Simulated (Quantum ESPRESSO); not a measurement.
A self-consistent single point of GaN (P6_3mc, 12 atoms in the cell) with Quantum ESPRESSO.

Computed with Wu-Cohen GGA, GBRV 1.5 ultrasoft (PBE) pseudopotentials (plane waves; Quantum ESPRESSO 7.5).

```
CELL_PARAMETERS angstrom
      3.24179     0.00000     0.00000
     -1.62089     2.80747     0.00000
      0.00000     0.00000    15.90733
ATOMIC_POSITIONS crystal
  Ga 0.00000 0.00000 0.00000
  Ga 0.00000 0.00000 0.50000
  Ga 0.66667 0.33333 0.83325
  Ga 0.33333 0.66667 0.33325
  Ga 0.66667 0.33333 0.16650
  Ga 0.33333 0.66667 0.66650
  N  0.00000 0.00000 0.87460
  N  0.00000 0.00000 0.37460
  N  0.66667 0.33333 0.70785
  N  0.33333 0.66667 0.20785
  N  0.66667 0.33333 0.04150
  N  0.33333 0.66667 0.54150
```

Reference input (self-consistent single point, DFT, PBE, plane waves, GBRV 1.5 ultrasoft (PBE) pseudopotentials): ecutwfc = 50 Ry; ecutrho = 250 Ry; occupations = smearing; smearing = marzari-vanderbilt; degauss = 0.0036749 Ry; potentials = {Ga: ga_pbe_v1.4.uspp.F.UPF, N: n_pbe_v1.2.uspp.F.UPF}; K_POINTS = automatic 5 5 1 0 0 0; conv_thr = 1e-10 Ry; mixing_beta = 0.3. This run's input differs from it in these lines:

```diff
@@ -17,2 +17,3 @@
   degauss = 0.0036749
+  input_dft = 'wc'
 /
```

The program printed (abridged):

```
     Self-consistent Calculation

     iteration #  1     ecut=    50.00 Ry     beta= 0.30

     total energy              =   -2604.34830683 Ry
     estimated scf accuracy    <      32.42414997 Ry

     iteration #  2     ecut=    50.00 Ry     beta= 0.30

     total energy              =   -2611.88393959 Ry
     estimated scf accuracy    <       0.28696074 Ry

     iteration #  3     ecut=    50.00 Ry     beta= 0.30

     total energy              =   -2611.85764525 Ry
     estimated scf accuracy    <       0.11666297 Ry

   [... 8 blocks of this kind left out ...]

     iteration # 12     ecut=    50.00 Ry     beta= 0.30

     total energy              =   -2611.86139894 Ry
     estimated scf accuracy    <          3.2E-10 Ry

     iteration # 13     ecut=    50.00 Ry     beta= 0.30
     End of self-consistent calculation

     the Fermi energy is    10.5692 ev

!    total energy              =   -2611.86139897 Ry
     estimated scf accuracy    <          2.0E-11 Ry
     smearing contrib. (-TS)   =      -0.00000000 Ry
     internal energy E=F+TS    =   -2611.86139897 Ry

     convergence has been achieved in  13 iterations

     Forces acting on atoms (cartesian axes, Ry/au):

     atom    1 type  1   force =     0.00000000   -0.00000000   -0.00311853
     atom    2 type  1   force =     0.00000000    0.00000000   -0.00311853
     atom    3 type  1   force =    -0.00000000   -0.00000000   -0.00087461
     atom    4 type  1   force =     0.00000000    0.00000000   -0.00087461
     atom    5 type  1   force =     0.00000000   -0.00000000    0.00041085
   [... lines left out ...]

     Total force =     0.006250     Total SCF correction =     0.000026

          total   stress  (Ry/bohr**3)                   (kbar)     P=      -91.72
  -0.00060116  -0.00000000   0.00000000          -88.43       -0.00        0.00
  -0.00000000  -0.00060116   0.00000000           -0.00      -88.43        0.00
   0.00000000   0.00000000  -0.00066820            0.00        0.00      -98.30

   JOB DONE.
```

The run converged in 13 iterations. Against the reference run the pressure goes from -4.22 to -9.17 GPa, the largest force goes from 0.084 to 0.080 eV/Å and the gap on the mesh goes from 1.446 to 1.325 eV.

The starting cell was generated: these elements placed on a structure prototype, without a prior relaxation; it need not be a known phase or ordering of this composition. Its lattice was rescaled by a random factor within 2.5 % of one. With a pressure of about -9 GPa the cell is away from its equilibrium volume at this level.

Cost on one core of a shared machine: roughly 50 s.
